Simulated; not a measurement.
An input for the program (PBEsol) and the part of its output that reports the quasi-harmonic study. Lengths are of the primitive cell. Rows above 475 K are left out: there the quasi-harmonic expansion runs away (B_T falls to 2.18 GPa at 675 K), and no equilibrium volume was found above 675 K. The "up to" figures under the table are maxima over the whole range to 675 K, not over the rows shown.

Input:
```yaml
crystal:
  lattice:
    - [0.0, 3.2701459805, 3.2701459805]
    - [3.2701459805, 0.0, 3.2701459805]
    - [3.2701459805, 3.2701459805, 0.0]
  atoms:
    - { symbol: Rb, position: [0.0, 0.0, 0.0] }
    - { symbol: Cl, position: [0.5, 0.5, 0.5] }
kpoints:
  mp_grid: { grid: [9, 9, 9] }
hamiltonian:
  xc: pbesol
  pseudopotentials: { kind: paw }
scf:
  occupations: { method: fixed }
phonons:
  method: dfpt
  qmesh: [3, 3, 3]
  temperatures: { t_max: 1000, t_step: 25 }
  thermal_expansion: {}
checkpoint:
  write: run
```

```
--- Thermal expansion: 14 cells in 4 rounds, 0 GPa ---
  no lower state was reached at cell 4
  without vibrations: a 4.62669, b 4.62669, c 4.62669 Å, V 70.0321 Å³, B 16.51 GPa
  at 0 K: a 4.63972, b 4.63972, c 4.63972 Å, V 70.6253 Å³, B 16.01 GPa
  zero-point expansion: a +0.282, b +0.282, c +0.282, V +0.847 %
      T/K        a/Å        b/Å        c/Å       V/Å³ | expansion of a, b, c, V (1e-6/K)   | that of V in the mean from 25 °C | C_P, C_V (J/mol K of the cell) | B_T, B_S (GPa)
     0.00    4.63972    4.63972    4.63972    70.6253 |    0.00    0.00    0.00    0.00 |  106.14 |     0.000     0.000 |    16.01    16.01
   100.00    4.64849    4.64849    4.64849    71.0266 |   35.57   35.57   35.57  106.72 |  131.94 |    43.916    43.177 |    15.18    15.44
   200.00    4.66753    4.66753    4.66753    71.9029 |   44.93   44.93   44.93  134.80 |  143.96 |    50.319    48.129 |    13.91    14.55
   298.15    4.68972    4.68972    4.68972    72.9334 |   51.82   51.82   51.82  155.46 |       - |    53.108    49.123 |    12.59    13.61
   375.00    4.70957    4.70957    4.70957    73.8631 |   58.36   58.36   58.36  175.08 |  165.89 |    55.277    49.423 |    11.45    12.80
   475.00    4.73989    4.73989    4.73989    75.2991 |   71.21   71.21   71.21  213.62 |  183.41 |    59.136    49.616 |     9.68    11.54
  the static fit leaves 0.001 meV an atom of the energies and, of the stresses, 0.000 GPa of each cell's largest along a strain (root mean squares over the cells), whose Pulay part it has at -0.001 GPa
  vibrations' free energy: its fit leaves 0.0181 meV an atom at the most
  the electrons' free energy at temperature is not in it: every band gap is over 1.03 eV
  free energies summed between the sampled wave vectors
  estimated error of the fitted expansion in any direction: up to 86.441e-6/K, at 675 K (an estimate, not a bound: it was exceeded on models of known expansion)
  by sums over the sampled wave vectors an expansion of the volume parts by up to 173.58e-6/K
  by a static energy of one degree less an expansion of the volume parts by up to 37.57e-6/K
  band gaps on the cells' k-points are 4.407 to 4.986 eV
```

Warnings of the run: thermal_expansion_settings.

Cost: around 60 core-minutes (rough).

Whether this phase is the stable one at each condition was not tested.

The PAW data sets were generated under PBE and serve the other functionals too.

The program is a first-principles code.
